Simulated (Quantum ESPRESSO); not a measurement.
## Convergence test for TiPbO₃ (P4mm, 5 atoms in the cell)

```xyz
5
Lattice="3.9684 0.0000 0.0000 0.0000 3.9684 0.0000 0.0000 0.0000 4.3840" Properties=species:S:1:pos:R:3 pbc="T T T"
Ti     1.9842     1.9842     2.5537
Pb     0.0000     0.0000     0.5418
O      0.0000     1.9842     2.1664
O      1.9842     0.0000     2.1664
O      1.9842     1.9842     4.3655
```

Method of the run: revPBE, SSSP 1.1.2 efficiency (PBE) pseudopotentials (plane waves; Quantum ESPRESSO).

The starting cell comes from a database of computed structures (which also holds hypothetical and non-ambient phases and stackings), without a prior relaxation at this level. Its lattice was rescaled by a random factor within 2.5 % of one. Spin-orbit coupling is off. In the base run, with a pressure of about -4 GPa the cell is away from its equilibrium volume at this level. In the base run, forces exceed 1 eV/Å.

Held fixed: ecutwfc = 55 Ry; ecutrho = 440 Ry; occupations = smearing; smearing = gaussian; degauss = 0.0036749 Ry; input_dft = revpbe; K_POINTS = automatic 7 7 6 0 0 0; mixing_beta = 0.7.

ΔF is the free energy per atom less that of the last row (7.3e-14 Ry).

The series runs over conv_thr = 0.0073 Ry; 0.00073 Ry; 7.3e-05 Ry; 7.3e-06 Ry; 7.3e-07 Ry; 7.3e-08 Ry; 1e-09 Ry; 7.3e-10 Ry; 7.3e-12 Ry; 7.3e-14 Ry.

From which setting on does the largest force stay within 0.005 eV/Å of the last one?

From conv_thr = 7.3e-07 Ry on; the one before it is off by 0.0077 eV/Å. The value it settles on is 1.108 eV/Å at this level of theory and with the other settings as held.

From which setting on does the pressure stay within 0.2 GPa of the last one?

From conv_thr = 7.3e-06 Ry on; the one before it is off by 2.1 GPa. The value it settles on is -4.0 GPa at this level of theory and with the other settings as held.

| conv_thr | ΔF (meV/atom) | pressure (GPa) | largest force (eV/Å) | gap on the mesh (eV) | iterations |
|---|---|---|---|---|---|
| 0.0073 Ry | 4.9 | -7.54 | 1.201 | 1.981 | 6 |
| 0.00073 Ry | 0.88 | -3.10 | 1.168 | 1.934 | 7 |
| 7.3e-05 Ry | 0.13 | -1.94 | 1.127 | 1.957 | 8 |
| 7.3e-06 Ry | 0.01 | -4.18 | 1.101 | 1.979 | 9 |
| 7.3e-07 Ry | 0.00 | -4.00 | 1.108 | 1.974 | 11 |
| 7.3e-08 Ry | 0.00 | -4.00 | 1.108 | 1.974 | 11 |
| 1e-09 Ry | 0.00 | -4.01 | 1.108 | 1.975 | 13 |
| 7.3e-10 Ry | 0.00 | -4.01 | 1.108 | 1.975 | 13 |
| 7.3e-12 Ry | 0.00 | -4.01 | 1.108 | 1.975 | 15 |
| 7.3e-14 Ry | 0.00 | -4.01 | 1.108 | 1.975 | 17 |

The gap is read on the k-point mesh of the run and can differ from the gap over the whole zone at this level.
